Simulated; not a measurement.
Response to strain in ZrSe2

The reference is ZrSe2 in the CdI2 type structure (space group P-3m1, No. 164; a = 3.7351 Å, c = 6.0315 Å; layered, stacked along the Cartesian z axis). Axes: x lies along a and z along c of the hexagonal cell.

Strains are applied to the cell and any free atomic positions relax; under biaxial strain the out-of-plane vector relaxes too.

Method: plane-wave PAW DFT at the PBE-D3(BJ) level (unnamed code 420 eV), scalar-relativistic without spin-orbit coupling.

Notes on the quantities. pressure: mean of the normal stresses, compression positive.

| change | pressure | shortest interatomic distance | band gap |
|---|---|---|---|
| base | 0.0 GPa | 2.684 Å | zero |
| biaxial strain −2.46 %, plane normal [001], relaxed out of plane | 2.2 GPa | 2.668 Å | zero |
| biaxial strain +1.08 %, plane normal [001], relaxed out of plane | -0.9 GPa | 2.692 Å | 0.07 eV |
| biaxial strain +3.42 %, plane normal [001], relaxed out of plane | -2.6 GPa | 2.710 Å | 0.17 eV |
| isotropic strain +0.15 % | -0.2 GPa | 2.686 Å | zero |
| uniaxial strain ε_yy = −1.66 % | … | … | zero |
| tensor shear ε_xy = −0.30 % | 0.0 GPa | 2.682 Å | zero |
| tensor shear ε_xz = +0.35 % | 0.0 GPa | 2.684 Å | zero |
| tensor shear ε_xz = +3.86 % | 0.3 GPa | 2.676 Å | zero |
| tensor shear ε_xy = −1.34 % | 0.0 GPa | 2.675 Å | zero |

**Question.** Complete the table.

**Answer.** 
- uniaxial strain ε_yy = −1.66 %, pressure: 0.8 GPa
- uniaxial strain ε_yy = −1.66 %, shortest interatomic distance: 2.671 Å

No phonon test of stability was made. All final runs are without spin polarisation. Gaps under 0.05 eV, about the width of the smearing, are given as zero. A zero or small gap of ZrSe2 can be the functional's error rather than a property of the material.
